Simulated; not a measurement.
# Short convergence ladders for CoAuO2 (P6_3/mmc, 8 atoms in the cell)

```xyz
8
Lattice="2.8702 0.0000 0.0000 -1.4351 2.4857 0.0000 0.0000 0.0000 12.1117" Properties=species:S:1:pos:R:3 pbc="T T T"
Co     0.0000     0.0000     0.0000
Co     0.0000     0.0000     6.0558
Au     1.4351     0.8286     9.0838
Au     0.0000     1.6571     3.0279
O      0.0000     1.6571     5.1095
O      1.4351     0.8286     7.0021
O      1.4351     0.8286    11.1654
O      0.0000     1.6571     0.9463
```

Base method: LDA (PW92), default PAW files made with PBE (plane waves).

Base settings: basis.ecutwfc = 30.9 Ry; kpoints.mp_grid.grid = 13 13 3; hamiltonian.xc = lda; hamiltonian.pseudopotentials = {kind: paw} (the program's default PAW files); scf.occupations.method = gaussian; scf.occupations.width = 0.0073 Ry.

Core times come from one kind of shared machine, to one figure; runs under 30 s give none.

**Zone-centre phonons against the cutoff**

In this ladder: phonons.method = dfpt.

The mesh stays at the base's, so the ladder's end is converged at best in this setting alone.

Frequencies are those of the unrelaxed cell, without the LO-TO term of polar crystals.

Only quantities that move along the ladder and can be compared are tabulated.

| basis.ecutwfc | highest zone-centre frequency (cm⁻¹) | lowest optical frequency (cm⁻¹) | core time / last (rough) |
|---|---|---|---|
| 15.4 Ry | 882.4 | 44.1 | 0.5 |
| 21.7 Ry | 624.7 | 64.5 | 0.6 |
| 26.1 Ry | 635.2 | 63.2 | 0.8 |
| 30.9 Ry | 639.2 | 62.9 | 1 |

Coarsest basis.ecutwfc that holds the lowest optical frequency within 2 cm⁻¹ of the last step, with all finer ones: 21.7 Ry; the step before is off by 19 cm⁻¹.

Coarsest basis.ecutwfc that holds the highest zone-centre frequency within 10 cm⁻¹ of the last step, with all finer ones: 26.1 Ry; the step before is off by 14 cm⁻¹.

**The force threshold of a relaxation**

On CoAuO2 (P3m1, 8 atoms in the cell): one atom moved by 0.15 angstrom.

In this ladder: relax = atoms.

The mesh stays at the base's, so the ladder's end is converged at best in this setting alone.

Only quantities that move along the ladder and can be compared are tabulated.

```csv
relax.f_tol,free energy less the last step's (meV/atom),largest force left (eV/Å),relaxation steps,core time / last (rough)
0.2 eV/Å,0.13,0.1189,4,0.7
0.05 eV/Å,0.00,0.0113,4,0.8
0.02 eV/Å,0.00,0.0135,5,0.9
0.001 eV/Å,0.00,0.0001,6,1
```

Coarsest relax.f_tol that holds the free energy within 0.1 meV/atom of the last step, with all finer ones: 0.05 eV/Å; the step before is off by 0.13 meV/atom.

The largest force left is what the threshold itself limits, and its target is zero: in every row it ends below the relax.f_tol that was set.

On the base run: the starting cell comes from a database of computed structures (which also holds hypothetical and non-ambient phases and stackings), without a prior relaxation at this level. Its lattice was rescaled by up to half a per cent. Spin polarisation is off, so a magnetic state, if there is one, cannot be reached. In the base run, with a pressure of about -8 GPa the cell is away from its equilibrium volume at this level.

Keys are those of the program.
